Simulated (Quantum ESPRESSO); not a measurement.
Checking a run of Quantum ESPRESSO on a (001) slab of Lu (cut from a parent of space group no. 194; 2 atoms in the cell). The aim is a self-consistent single point with DFT, PBE, plane waves, SSSP 1.1.2 efficiency (PBE) pseudopotentials.

Input:

```fortran
&control
    calculation = 'scf'
    prefix = 'lu'
    outdir = './tmp'
    pseudo_dir = './'
    verbosity = 'high'
    tprnfor = .true.
    tstress = .true.
/
&system
    ibrav = 0
    nat = 2
    ntyp = 1
    ecutwfc = 50
    ecutrho = 400
    occupations = 'smearing'
    smearing = 'fermi-dirac'
    degauss = 0.0073499
/
&electrons
    conv_thr = 1.0d-10
    mixing_beta = 0.4
/
ATOMIC_SPECIES
Lu   174.9668  Lu.GGA-PBE-paw-v1.0.UPF
CELL_PARAMETERS bohr
   3.53212138     0.00000016     0.00000000
  -1.76606056     3.05890693     0.00000000
   0.00000000     0.00000000    12.72310081
ATOMIC_POSITIONS angstrom
Lu   -0.00000178    2.03927228    7.72309887
Lu    1.76606249    1.01963460    5.00000110
K_POINTS automatic
11 11 1  0 0 0
```

Output (repeated stretches shortened):

```
     G-vector sticks info
     --------------------
     sticks:   dense  smooth     PW     G-vecs:    dense   smooth      PW
     Sum         349     163     55                18621     6519    1287

     bravais-lattice index     =            0
     lattice parameter (alat)  =       3.5321  a.u.
   [... lines left out ...]

     No symmetry found

   Cartesian axes

     site n.     atom                  positions (alat units)
         1        Lu     tau(   1) = (  -0.0000010   1.0910344   4.1319480  )
         2        Lu     tau(   2) = (   0.9448640   0.5455164   2.6750589  )

   Crystallographic axes

     site n.     atom                  positions (cryst. coord.)
         1        Lu     tau(   1) = (  0.6299080  1.2598180  1.1470900  )
         2        Lu     tau(   2) = (  1.2598180  0.6299080  0.7426360  )

     number of k points=    61  Fermi-Dirac smearing, width (Ry)=  0.0073
                       cart. coord. in units 2pi/alat
        k(    1) = (   0.0000000   0.0000000   0.0000000), wk =   0.0165289
        k(    2) = (  -0.0000000   0.1049728   0.0000000), wk =   0.0330579
        k(    3) = (  -0.0000000   0.2099455   0.0000000), wk =   0.0330579
   [... 58 lines left out ...]

     Dense  grid:    18621 G-vectors     FFT dimensions: (  24,  24,  81)

     Smooth grid:     6519 G-vectors     FFT dimensions: (  15,  15,  60)

     Initial potential from superposition of free atoms

     starting charge      49.9925, renormalised to      50.0000
     Self-consistent Calculation

     iteration #  1     ecut=    50.00 Ry     beta= 0.40

---- Real-time Memory Report at c_bands before calling an iterative solver
           215 MiB given to the printing process from OS
            47 MiB allocation reported by mallinfo(arena+hblkhd)
------------------

     total energy              =   -2156.40700967 Ry
     estimated scf accuracy    <       1.30141052 Ry

     iteration #  2     ecut=    50.00 Ry     beta= 0.40

---- Real-time Memory Report at c_bands before calling an iterative solver
   [... lines left out ...]

---- Real-time Memory Report at c_bands before calling an iterative solver
           244 MiB given to the printing process from OS
            57 MiB allocation reported by mallinfo(arena+hblkhd)
------------------

     total energy              =   -2156.78919274 Ry
     estimated scf accuracy    <          1.8E-10 Ry

     iteration # 16     ecut=    50.00 Ry     beta= 0.40

---- Real-time Memory Report at c_bands before calling an iterative solver
           244 MiB given to the printing process from OS
            57 MiB allocation reported by mallinfo(arena+hblkhd)
------------------
     End of self-consistent calculation

     the Fermi energy is    41.6590 ev

!    total energy              =   -2156.78919274 Ry
     estimated scf accuracy    <          4.2E-11 Ry
     smearing contrib. (-TS)   =      -0.00321975 Ry
     internal energy E=F+TS    =   -2156.78597299 Ry

      -> PAW hartree energy AE =    1164.96510710 Ry
      -> PAW hartree energy PS =   -1033.48324690 Ry
      -> PAW xc energy AE      =   -1206.45793852 Ry
      -> PAW xc energy PS      =      88.62655865 Ry
      -> total E_H with PAW    =     578.56889228 Ry
      -> total E_XC with PAW   =   -1204.59931503 Ry

     convergence has been achieved in  16 iterations

     Forces acting on atoms (cartesian axes, Ry/au):

   [... lines left out ...]

     Total force =     0.150434     Total SCF correction =     0.000206

          total   stress  (Ry/bohr**3)                   (kbar)     P=     8854.97
   0.08810985  -0.00001546  -0.00008751        12961.41       -2.27      -12.87
  -0.00001546   0.08809197   0.00005053           -2.27    12958.78        7.43
  -0.00008751   0.00005053   0.00438267          -12.87        7.43      644.71

   JOB DONE.
```

Problem. Can these results be used? Check the input.

Solution. The run is not sound. The fault is this: cell lengths typed in angstrom where bohr is read. Bohr and ångström differ by a factor of 1.89; the cell that the program reads is then far too large or far too small. To fix it, give the lengths in the unit that the key or card expects. The run converged in 16 iterations without an error; against the sound input the free energy goes up by 23.4 eV/atom and the largest force goes from 0.313 to 2.735 eV/Å.

An input that runs soundly differs in these lines (not the only fix; some lines may just follow from the change or write a value another way):
```diff
-CELL_PARAMETERS bohr
-   3.53212138     0.00000016     0.00000000
-  -1.76606056     3.05890693     0.00000000
-   0.00000000     0.00000000    12.72310081
+CELL_PARAMETERS angstrom
+   3.53212236     0.00000000     0.00000000
+  -1.76606118     3.05890769     0.00000000
+   0.00000000     0.00000000    12.72310000
```

With that input, the run converged in 16 iterations: free energy E − TS -29391.4020 eV; Fermi level (on the code's own zero) 4.40 eV; pressure averaged over the cell with its vacuum -1.36 GPa; largest force (vector length) 0.313 eV/Å (DFT, PBE, plane waves, SSSP 1.1.2 efficiency (PBE) pseudopotentials).

On the sound input: the starting cell comes from a database of computed structures (which also holds hypothetical and non-ambient phases and stackings), without a prior relaxation at this level. The slab is cut from that crystal, and its faces are unrelaxed. Its lattice was rescaled in the plane by a random factor within 2.5 % of one.
